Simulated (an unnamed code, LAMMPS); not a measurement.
## Σ53 (001) twist, annealed from start 1, in Si (diamond structure)

Cell 28.16 × 28.16 × 29.65 Å, Si1076, 1076 atoms. Prepared with modified Tersoff potential of Kumagai et al. (Si.tersoff.mod) in LAMMPS: 40 ps at 1250 K, cooling over 40 ps and minimisation with the cell free along the normal, at the potential's lattice parameter; then scaled to the PBE one. 

That structure was relaxed on with PBE, support functions at accuracy medium on the grid of 420 eV (unnamed code). Basis: localised support functions (accuracy medium) on a full density matrix. k-points: zone centre alone; occupations: Fermi-Dirac, 0.020 eV; spin polarisation not allowed. Scalar-relativistic, no spin-orbit coupling.

Geometry partly relaxed: the largest remaining force component is 0.190 eV/Å.

**Question.** What does DFT change in the classical structure?

**Answer.** The energy falls by 14.1 meV an atom over 14 steps; atoms move by 0.176 Å root mean square, 1.19 Å at most.
| quantity | classical minimum | after DFT steps |
|---|---|---|
| 2-fold atoms (%) | 0.0 | 0.1 |
| 3-fold atoms (%) | 3.8 | 3.2 |
| 4-fold atoms (%) | 91.4 | 94.1 |
| 5-fold atoms (%) | 4.7 | 2.6 |
| spread of bond angles (°) | 9.9 | 9.5 |
| energy over the crystal(s), each by its own level (eV/atom) | 0.143 | 0.138 |
